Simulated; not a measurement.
# ZnSiP2, response to strain

Take ZnSiP₂ in the chalcopyrite structure (space group I-42d, No. 122; a = 5.419 Å, c = 10.540 Å) as the base. Axes: x, y, z lie along a, b, c of the conventional cell.

Strains are applied to the cell and any free atomic positions relax.

All numbers come from PBE, scalar-relativistic without spin-orbit coupling.

Candidates:
(a) uniaxial strain ε_xx = −2.25 %
(b) uniaxial strain ε_xx = −3.00 %
(c) uniaxial strain ε_xx = −0.75 %
(d) uniaxial strain ε_xx = −1.50 %

Notes on the quantities. energy relative to the base: free energy F.

Task: Order them by energy relative to the base, highest first.

Result: (b) uniaxial strain ε_xx = −3.00 % (+7.5 meV/atom), (a) uniaxial strain ε_xx = −2.25 % (+4.2 meV/atom), (d) uniaxial strain ε_xx = −1.50 % (+1.9 meV/atom), (c) uniaxial strain ε_xx = −0.75 % (+0.5 meV/atom)

Whether these cells are dynamically stable was not tested.
